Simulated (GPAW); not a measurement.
# Short convergence ladders for the (001) slab of Ta2N (cut from a parent of space group no. 164; 6 atoms in the cell)

```xyz
6
Lattice="3.1222 0.0000 0.0000 -1.5611 2.7039 0.0000 0.0000 0.0000 21.3727" Properties=species:S:1:pos:R:3 pbc="T T T"
Ta     1.5611     0.9013     7.0000
Ta     0.0000     1.8026     9.4882
N      0.0000     0.0000     8.2441
Ta     1.5611     0.9013    11.8845
Ta     0.0000     1.8026    14.3727
N      0.0000     0.0000    13.1286
```

Base method: PBE, GPAW PAW datasets PBE (gpaw-data 1.0.1) (plane waves; GPAW).

Base settings: mode = pw; ecut = 950 eV; xc = PBE; kpts = 6 6 1; mesh shift (steps) = 0 0 0; occupations.name = fermi-dirac; occupations.width = 0.1 eV; nbands = -10; convergence.density = 1e-05 e/electron; convergence.energy = 1e-05 eV/electron.

The count of work is k-points × plane waves × bands × iterations; it is no time. 

**The vacuum**

The mesh stays at the base's, so the ladder's end is converged at best in this setting alone.

Only quantities that move along the ladder and can be compared are tabulated.

```tsv
vacuum between outermost atoms (Å)	free energy less the last step's (meV/atom)	largest difference of a force vector from the last step's (eV/Å)	count of work / last
3.0	-381.28	2.348	0.27
5.0	-18.67	0.264	0.36
7.0	-0.43	0.011	0.41
10.0	-0.06	0.001	0.50
14.0	-0.04	0.001	0.59
30.0	0.00	0.000	1.0
```

Smallest vacuum between outermost atoms (Å) that holds the forces within 0.005 eV/Å of the last step, with all finer ones: 10.0; the step before is off by 0.011 eV/Å.

Smallest vacuum between outermost atoms (Å) that holds the free energy within 1 meV/atom of the last step, with all finer ones: 7.0, at 0.41 of the last step's count of work; the step before is off by 19 meV/atom.

**The k-point mesh**

Only quantities that move along the ladder and can be compared are tabulated.

```tsv
kpts	free energy less the last step's (meV/atom)	largest difference of a force vector from the last step's (eV/Å)	count of work / last
2 2 1	271.53	0.632	0.089
4 4 1	18.78	0.144	0.20
6 6 1	-3.62	0.392	0.29
7 7 1	-6.80	0.226	0.33
14 14 1	0.00	0.000	1.0
```

Coarsest kpts that holds the forces within 0.02 eV/Å: not settled: the last two steps still differ by 0.23 eV/Å, over half the tolerance, so the ladder does not show it.

Coarsest kpts that holds the free energy within 5 meV/atom: not settled: the last two steps still differ by 6.8 meV/atom, over half the tolerance, so the ladder does not show it.

**The plane-wave cutoff**

The mesh stays at the base's, so the ladder's end is converged at best in this setting alone.

Only quantities that move along the ladder and can be compared are tabulated.

| ecut | free energy less the last step's (meV/atom) | largest difference of a force vector from the last step's (eV/Å) | count of work / last |
|---|---|---|---|
| 475 eV | 267.76 | 0.041 | 0.16 |
| 665 eV | 24.93 | 0.007 | 0.20 |
| 950 eV | 1.20 | 0.001 | 0.35 |
| 1140 eV | 0.63 | 0.002 | 0.53 |
| 1900 eV | 0.00 | 0.000 | 1.0 |

Coarsest ecut that holds the forces within 0.01 eV/Å of the last step, with all finer ones: 665 eV, at 0.20 of the last step's count of work; the step before is off by 0.041 eV/Å.

Coarsest ecut that holds the free energy within 5 meV/atom of the last step, with all finer ones: 950 eV, at 0.35 of the last step's count of work; the step before is off by 25 meV/atom.

On the base run: the starting cell comes from a database of computed structures (which also holds hypothetical and non-ambient phases and stackings), without a prior relaxation at this level. The slab is cut from that crystal, and its faces are unrelaxed. Its lattice was rescaled by up to half a per cent. Spin polarisation is off. Without a gap this mesh is coarse (it stands for a supercell whose shortest in-plane vector is 19 Å).
